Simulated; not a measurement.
Start of a relaxation of (CdO)4/(ZnS)4 wurtzite (10-10) superlattice on CdO (CdO and ZnS held in this type, which need not be the stable form):

```
CELL_PARAMETERS angstrom
      3.66958     0.00000     0.00000
      0.00000     5.79774     0.00000
      0.00000     0.00000    26.57714
ATOMIC_POSITIONS crystal
  Cd 0.00000 0.00000 0.00000
  O  0.00000 0.37600 0.00000
  Cd 0.50000 0.50000 0.03986
  O  0.50000 0.87600 0.03986
  Cd 0.50000 0.00000 0.11957
  O  0.50000 0.37600 0.11957
  Cd 0.00000 0.50000 0.15943
  O  0.00000 0.87600 0.15943
  Cd 0.00000 0.00000 0.23915
  O  0.00000 0.37600 0.23915
  Cd 0.50000 0.50000 0.27901
  O  0.50000 0.87600 0.27901
  Cd 0.50000 0.00000 0.35872
  O  0.50000 0.37600 0.35872
  Cd 0.00000 0.50000 0.39858
  O  0.00000 0.87600 0.39858
  Zn 0.00000 0.00000 0.48191
  S  0.00000 0.37600 0.48191
  Zn 0.50000 0.50000 0.52539
  S  0.50000 0.87600 0.52539
  Zn 0.50000 0.00000 0.61234
  S  0.50000 0.37600 0.61234
  Zn 0.00000 0.50000 0.65581
  S  0.00000 0.87600 0.65581
  Zn 0.00000 0.00000 0.74277
  S  0.00000 0.37600 0.74277
  Zn 0.50000 0.50000 0.78624
  S  0.50000 0.87600 0.78624
  Zn 0.50000 0.00000 0.87319
  S  0.50000 0.37600 0.87319
  Zn 0.00000 0.50000 0.91667
  S  0.00000 0.87600 0.91667
```

Method: PBE (plane waves to 420 eV, PAW). Spin–orbit coupling is left out. Its k-point mesh 9×5×1, Fermi–Dirac width 0.01 eV.

Held fixed: cell quantities a, b, angles; free forces relaxed under 0.02 eV/Å.

**Question.** What does it relax into, and how much energy is released?

**Answer.** The energy falls by 1.438 eV, and the end has space group Pmc2_1, which the start had and the run cannot lower.

```
CELL_PARAMETERS angstrom
      3.66958     0.00000     0.00000
      0.00000     5.79774     0.00000
      0.00000     0.00000    26.70301
ATOMIC_POSITIONS crystal
  Cd 0.00000 0.01672 0.00557
  O  0.00000 0.39847 0.99620
  Cd 0.50000 0.51789 0.03701
  O  0.50000 0.90116 0.04435
  Cd 0.50000 0.01914 0.12318
  O  0.50000 0.40431 0.11670
  Cd 0.00000 0.51792 0.15700
  O  0.00000 0.90298 0.16225
  Cd 0.00000 0.01792 0.24158
  O  0.00000 0.40298 0.23633
  Cd 0.50000 0.51914 0.27540
  O  0.50000 0.90431 0.28188
  Cd 0.50000 0.01789 0.36157
  O  0.50000 0.40116 0.35423
  Cd 0.00000 0.51672 0.39301
  O  0.00000 0.89847 0.40238
  Zn 0.00000 0.96525 0.47499
  S  0.00000 0.36243 0.48083
  Zn 0.50000 0.47111 0.52706
  S  0.50000 0.86518 0.52433
  Zn 0.50000 0.96831 0.60899
  S  0.50000 0.36303 0.61059
  Zn 0.00000 0.46990 0.65747
  S  0.00000 0.86420 0.65689
  Zn 0.00000 0.96990 0.74111
  S  0.00000 0.36420 0.74169
  Zn 0.50000 0.46831 0.78959
  S  0.50000 0.86303 0.78799
  Zn 0.50000 0.97111 0.87152
  S  0.50000 0.36518 0.87425
  Zn 0.00000 0.46525 0.92359
  S  0.00000 0.86243 0.91775
```
